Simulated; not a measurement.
Pressure series in BeO

The parent structure is BeO in the wurtzite structure (space group P6_3mc, No. 186; a = 2.690 Å, c = 4.369 Å).

Cell and atoms are relaxed at each pressure.

Level of theory: r2SCAN, PAW, 500 eV (scalar-relativistic without spin-orbit coupling), earlier PAW set.

Notes on the quantities. enthalpy: H = E + PV relative to the base's energy.

| variant | band gap | volume per atom | enthalpy |
|---|---|---|---|
| base | 8.55 eV | 6.85 Å³ | – |
| pressure −2 GPa | ___ | 6.91 Å³ | -0.09 eV/atom |
| pressure −1 GPa | ___ | 6.88 Å³ | -0.04 eV/atom |
| pressure 0.3 GPa | 8.57 eV | 6.84 Å³ | +0.01 eV/atom |
| pressure 0.7 GPa | 8.59 eV | 6.83 Å³ | +0.03 eV/atom |
| pressure 1.5 GPa | 8.63 eV | 6.80 Å³ | +0.06 eV/atom |
| pressure 3 GPa | 8.70 eV | 6.76 Å³ | +0.13 eV/atom |
| pressure 5 GPa | 8.79 eV | ___ | +0.21 eV/atom |
| pressure 7.5 GPa | ___ | 6.63 Å³ | +0.32 eV/atom |
| pressure 10 GPa | 9.02 eV | 6.57 Å³ | +0.42 eV/atom |

**Question.** Some entries are withheld; estimate them.

**Answer.** 
- pressure −2 GPa, band gap: 8.45 eV
- pressure −1 GPa, band gap: 8.50 eV
- pressure 5 GPa, volume per atom: 6.70 Å³
- pressure 7.5 GPa, band gap: 8.90 eV

Load acts through the strain it causes; cell and atoms are relaxed under it. Whether these cells are dynamically stable was not tested. Competing high-pressure phases were not computed.
